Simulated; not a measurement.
Consider the formation energy of TiC2 (P6/mmm) from the elements. Reaction: 2 C (graphite) + Ti (hcp) → TiC2 (P6/mmm). The sign is products less reactants. The value is per atom of the solid.

TiC2 (P6/mmm), 3 atoms in the cell; this is a structure built by hand that this text hasn't matched to a measured one; spin state with PBE: run without spin, k-point mesh 18×18×10 on the run's own vectors.
```yaml
crystal:
  lattice:
    - [2.65474, 0.00000, 0.00000]
    - [-1.32737, 2.29907, 0.00000]
    - [0.00000, 0.00000, 3.77570]
  atoms:
    - { symbol: Ti, position: [0.00000, 0.00000, 0.00000] }
    - { symbol: C, position: [0.33333, 0.66667, 0.50000] }
    - { symbol: C, position: [0.66667, 0.33333, 0.50000] }
```

C (graphite, P6₃/mmc), 4 atoms in the cell, k-point mesh 18×18×6 on the run's own vectors. Conventional cell: a = 2.4650 Å, b = 2.4650 Å, c = 6.7419 Å, α = 90.00°, β = 90.00°, γ = 120.00°.

Ti (hcp, P6₃/mmc), 2 atoms in the cell; spin state with PBE: run without spin, k-point mesh 24×24×14 on the run's own vectors. Conventional cell: a = b = 2.887 Å, c = 4.577 Å, α = β = 90.00°, γ = 120.00°.

Computed with an electronic-structure code (plane waves, PAW), the program's default PAW set, cutoff 420 eV, 500 eV for r2SCAN. The structures are at rest with PBE+D3(BJ); other levels are single points on them. Neutral cells; Fermi-Dirac smearing of at most 0.10 eV in the solids, energies taken to zero width. The lattices are those relaxed with PBE+D3(BJ), so at other levels the solids can be strained, which adds to the spread. A dispersion term (D3(BJ), or D4 for r2SCAN) was computed beside these levels and is taken off wherever the name lacks it. No zero-point or thermal terms.

Estimate the value that PBE returns for this input.

0.55 eV/atom, for 2 C (graphite) + Ti (hcp) → TiC2 (P6/mmm).

How does the value move with the functional?


| Method | value (eV/atom) | less PBE |
|---|---|---|
| r2SCAN | 0.52 | -0.03 |
| r2SCAN+D4 | 0.49 | -0.06 |

The levels span 0.06 eV/atom, from r2SCAN+D4 (0.49) to PBE (0.55).

The program is an electronic-structure code.
